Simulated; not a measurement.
**Pulling apart hcp Zr on a (11-20) plane**

A periodic column of 16 atoms of hcp Zr on a (11-20) plane, 12.9 Å high with a cross-section of 28.95 Å², is opened rigidly by δ between two planes (Zr and Zr) that lie 1.62 Å apart in the crystal; no atom relaxes. E is the energy per area over the closed crystal. It reaches 3.35 J/m² at δ = 3.5 Å and 3.556 J/m² at 7 Å, which is taken as W, the work of separation into unrelaxed faces. Rose's binding relation, made for metals, has E = W·[1 - (1 + t)·exp(-t)] with t = δ/λ, so each row gives a t, and t should be a line through zero in δ. At large t a small error in W moves t much: 1 % in W is about 0.05 at t = 3. Method: PBE (plane waves to 420 eV, PAW). All rows share a 8×8×4 k mesh and Fermi-Dirac smearing of 0.1 eV (energies taken to zero smearing), without spin polarisation or spin-orbit coupling.

```
δ (Å)     t  E (J/m²)
-----  ----  --------
0.30   0.37     0.189
0.45   0.55     0.375
0.60   0.73     0.593
0.80   0.98     0.911
1.00   1.23     1.238
1.70      ?         ?
```

Taking a straight line for t over the 5 complete rows: With u = δ - 0.63, the rows have u = -0.33000, -0.18000, -0.03000, 0.17000, 0.37000. Means: u 0, t 0.772. About the means, the sum of products is 0.37870 and the sum of squares of u is 0.30800; the slope is their ratio. Least squares gives t = 0.772 + 1.230·u. Residuals (row less fit): 0.004, -0.001, -0.005, -0.001, 0.003; standard error 0.004 (degrees of freedom: 3). The slope gives λ = 0.81 Å, and the line's value at δ = 0 is 0.00, where the relation has zero. The relation's largest opening stress is W/(e·λ) = 3.556/(2.718 × 0.81) × 10 = 16 GPa; the steepest step between computed openings has 16 GPa.

**Question.** Estimate the missing t (δ = 1.70); what did the run itself give?

**Answer.** u = 1.07000, so t = 0.772 + 1.230 × 1.07000 = 2.088. The calculation gives 2.14, 0.052 above the prediction (2.9 % of the range of t in the table). The row lies outside the fitted rows, so this is an extrapolation.

 Openings of 0.15, 1.3, 2.2 and 2.8 Å were run too and aren't shown. Only series are tabulated where E rises all the way to W of 0.6 J/m² or more and the shown t lie near a line through zero, so the table doesn't show how often the relation holds.

In energy, the predicted t means E = 3.556 × [1 - (1 + 2.09)·exp(-2.09)] = 2.20 J/m², against 2.24 J/m² from the run.

Each row is one calculation, so residuals can be the form's limits or numerical noise.
